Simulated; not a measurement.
(SrTiO3)4/(PbTiO3)4 cubic perovskite (001) superlattice on LaAlO3 (PbTiO3 held in this type, which need not be the stable form; untilted and non-polar, as the cell's symmetry holds it, where a distortion can lie lower)

A (001) superlattice of 4 unit cells of SrTiO3 and 4 of PbTiO3 (both in the cubic perovskite type), in-plane lattice that of LaAlO3; the cell holds Sr4O24Ti8Pb4 (PbTiO3 held in this type, which need not be the stable form; untilted and non-polar, as the cell's symmetry holds it, where a distortion can lie lower). Offsets are the edge of PbTiO3 less that of SrTiO3.

All values below come from PBE (plane waves to 420 eV, PAW). No spin–orbit coupling; the runs are not spin-polarised; with elements this heavy it can move edges by tenths of an eV. Its k-point mesh 6×6×1, Fermi–Dirac width 0.01 eV.

```
Item                                                                                       Value
-------------------------------------------------------------------------  ---------------------
period                                                                                   32.55 Å
in-plane lattice vector                                                                  3.812 Å
strain of bulk SrTiO3 held on this lattice, in plane and along the normal  -3.15 %, then +2.21 %
strain of bulk PbTiO3 held on this lattice, in plane and along the normal  -3.89 %, then +3.77 %
PBE gap of the superlattice over the mesh and listed points off it                       1.47 eV
valence offset, PbTiO3 less SrTiO3 (PBE)                                                +0.45 eV
conduction offset, PbTiO3 less SrTiO3 (PBE)                                             +0.04 eV
```

```xyz
40
Lattice="3.8123 0.0000 0.0000 0.0000 3.8123 0.0000 0.0000 0.0000 32.5539" Properties=species:S:1:pos:R:3 pbc="T T T"
Sr     0.0000     0.0000     0.0302
O      1.9062     1.9062     0.0308
Ti     1.9062     1.9062     2.0440
O      1.9062     0.0000     2.0440
O      0.0000     1.9062     2.0440
Sr     0.0000     0.0000     4.0536
O      1.9062     1.9062     4.0541
Ti     1.9062     1.9062     6.0655
O      1.9062     0.0000     6.0655
O      0.0000     1.9062     6.0655
Sr     0.0000     0.0000     8.0774
O      1.9062     1.9062     8.0769
Ti     1.9062     1.9062    10.0870
O      1.9062     0.0000    10.0869
O      0.0000     1.9062    10.0869
Sr     0.0000     0.0000    12.1007
O      1.9062     1.9062    12.1001
Ti     1.9062     1.9062    14.1060
O      1.9062     0.0000    14.0789
O      0.0000     1.9062    14.0789
Pb     0.0000     0.0000    16.1709
O      1.9062     1.9062    16.1713
Ti     1.9062     1.9062    18.2247
O      1.9062     0.0000    18.2250
O      0.0000     1.9062    18.2250
Pb     0.0000     0.0000    20.2855
O      1.9062     1.9062    20.2850
Ti     1.9062     1.9062    22.3424
O      1.9062     0.0000    22.3424
O      0.0000     1.9062    22.3424
Pb     0.0000     0.0000    24.3994
O      1.9062     1.9062    24.3999
Ti     1.9062     1.9062    26.4601
O      1.9062     0.0000    26.4599
O      0.0000     1.9062    26.4599
Pb     0.0000     0.0000    28.5139
O      1.9062     1.9062    28.5136
Ti     1.9062     1.9062    30.5789
O      1.9062     0.0000    30.6059
O      0.0000     1.9062    30.6059
```
